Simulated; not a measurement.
## Si: response to strain

Take Si (space group Ia-3, No. 206; a = 6.659 Å) as the base.

Strains are applied to the cell and any free atomic positions relax.

Computed with PBE/PAW, no SOC.

```json
[
 {"isotropic strain (%)": "-3.8", "pressure (GPa)": "12.5"},
 {"isotropic strain (%)": "-2.3", "pressure (GPa)": "6.8"},
 {"isotropic strain (%)": "0", "pressure (GPa)": "0.0"},
 {"isotropic strain (%)": "1.47", "pressure (GPa)": "?"},
 {"isotropic strain (%)": "2.83", "pressure (GPa)": "-5.9"}
]
```

Fit P = P₀ − Bδ + Cδ² with δ = (1 + ε)³ − 1 to the rows shown and predict the withheld row.

Least squares on the printed values gives P₀ = -0.1 GPa, B = 87.5 GPa, C = 242 GPa (largest residual 0.1 GPa); this predicts -3.5 GPa, and the run gives -3.3 GPa, 0.2 higher.

Whether these cells are dynamically stable was not tested. This is not the structure that Si has at room temperature and ambient pressure.
